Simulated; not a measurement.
**Ge under a change: biaxial strain −3.00 %, plane normal [001], relaxed out of plane**

Take Ge in the diamond structure (space group Fd-3m, No. 227; a = 5.762 Å) as the base. Axes: x, y, z lie along the cube axes.

One thing is altered: biaxial strain −3.00 %, plane normal [001], relaxed out of plane (Cartesian); in-plane vectors clamped, the third vector and the atoms free.

Calculations: PBE, no spin-orbit coupling. k-mesh 14×14×14 (Γ-centred); smearing 0.05 eV (Fermi–Dirac).

The space group changes from Fd-3m (No. 227) to I4_1/amd (No. 141) and the shortest interatomic distance shrinks by 0.0315 Å to 2.463 Å. The energy goes up by 17 meV/atom and the pressure (mean of the normal stresses, compression positive) goes from zero to 2.6 GPa. The band gap is still zero and the out-of-plane strain comes out as +2.13 % (rough). The mean in-plane stress (compression positive) comes out as +3.9 GPa (rough).

Without a gap, meshes like the base's 14×14×14 leave anisotropic stresses uncertain by several tenths of a GPa, and small strain energies with them. No phonon test of stability was made. The zero or small gap of Ge can change with the level of theory.
